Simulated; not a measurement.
Start of a relaxation of WS2 on WS2 (WS2 trigonal-prismatic (1H); facing atoms over hollows or bridges):

```xyz
6
Lattice="3.1594 0.0000 0.0000 -1.5797 2.7361 0.0000 0.0000 0.0000 27.3800" Properties=species:S:1:pos:R:3 pbc="T T T"
S      1.5797     0.9120     9.0000
W      0.0000     1.8241    10.5700
S      1.5797     0.9120    12.1400
S      0.0000     0.0000    15.2400
W      1.5797     0.9120    16.8100
S      0.0000     0.0000    18.3800
```

Level of theory: PBE+D3(BJ) (plane waves to 420 eV, PAW). Spin–orbit coupling is left out. Its k-point mesh 12×12×1, Fermi–Dirac width 0.01 eV. A dipole correction is on.

Held fixed: the whole cell; free forces relaxed under 0.012 eV/Å.

Question: What does it relax into, and how much energy is released?

Answer: The energy falls by 0.008 eV, and the end has space group P3m1, which the start had and the run cannot lower; the largest move of an atom within the cell is 0.093 Å (S4).

```xyz
6
Lattice="3.1594 0.0000 0.0000 -1.5797 2.7361 0.0000 0.0000 0.0000 27.3800" Properties=species:S:1:pos:R:3 pbc="T T T"
S      1.5797     0.9120     9.0837
W      0.0000     1.8241    10.6597
S      1.5797     0.9120    12.2320
S      0.0000     0.0000    15.1474
W      1.5797     0.9120    16.7208
S      0.0000     0.0000    18.2963
```
